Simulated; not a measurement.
Start from MoTe2 in the 2H-MoS2 type structure (space group P6_3/mmc, No. 194; a = 3.5421 Å, c = 14.1819 Å; layered, stacked along the Cartesian z axis). Axes: x lies along a and z along c of the hexagonal cell.

Method: r2SCAN+rVV10 (plane waves to 500 eV, PAW, no spin-orbit coupling).

Before the change:

| Item | Value |
|---|---|
| Band gap | 0.87 eV |
| Valence-band top at Γ | 0.00, -0.50, -0.98 eV |
| Shortest interatomic distance | 2.721 Å |

Now apply this change: tensor shear ε_xy = +1.35 % (engineering shear γ = 0.0270), atoms relaxed at fixed cell.

Predict the new band gap, stress, largest internal atomic displacement, valence-band top at Γ and shortest interatomic distance.

The band gap is nearly the same (0.88 eV, from 0.87 eV; the sheared cell's conduction-band minimum is read at a point of the 11 × 11 × 3 k-mesh, too coarse to resolve a small shift of either sign); the stress (xx, yy, zz, yz, xz, xy; compression positive) is (0.02, 0.11, -0.01, 0.00, 0.00, -1.29) GPa; the largest internal atomic displacement comes out as 0.011 Å; the valence-band top at Γ (three highest levels, from the VBM) stays 0.00, -0.50, -0.98 eV; the shortest interatomic distance decreases by 0.010 Å, from 2.721 Å to 2.711 Å.

With Te present, leaving out spin-orbit coupling can change the band edges. The cells carry an imposed strain or load. Stability against distortions was not tested.

The program is an electronic-structure code.
